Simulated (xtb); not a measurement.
xtb 6.7.1, GFN2-xTB: Fe(F)(acac)(tmeda) (CC1=CC(C)=[O]->[Fe]2([F])([O]1)<-[N](C)(C)CC[N]->2(C)C), charge 0, multiplicity 5, 40 atoms. The geometry is a generated start, not checked to be a minimum at this level.

```json
{
 "run_flags": "--grad",
 "method": "GFN2-xTB",
 "--acc": "1 (default)",
 "--etemp (K)": "300 (default)",
 "basis_functions": "97",
 "valence_electrons": "104"
}
```

Charge 0 and multiplicity 5 are set for this test and not shown to be the ground state. GFN-xTB has no spin term: --uhf 4 sets the occupations alone.

One run each on 1 thread. Values of broydamp tried: 0.02, 0.05, 0.1, 0.2, 0.4 (default), 0.6, 0.8, 1.

Question: Predict the course of the SCC iterations along this series.

Answer: Fewest SCC iterations, within one of each other: 0.2 with 14, 0.4 (default) with 15. The count rises to 24 at 0.02. All converge to one solution.

| broydamp | SCC iterations | end |
|---|---|---|
| 0.02 | 24 | same solution |
| 0.05 | 20 | same solution |
| 0.1 | 16 | same solution |
| 0.2 | 14 | same solution |
| 0.4 (default) | 15 | same solution |
| 0.6 | 17 | same solution |
| 0.8 | 18 | same solution |
| 1 | 18 | same solution |
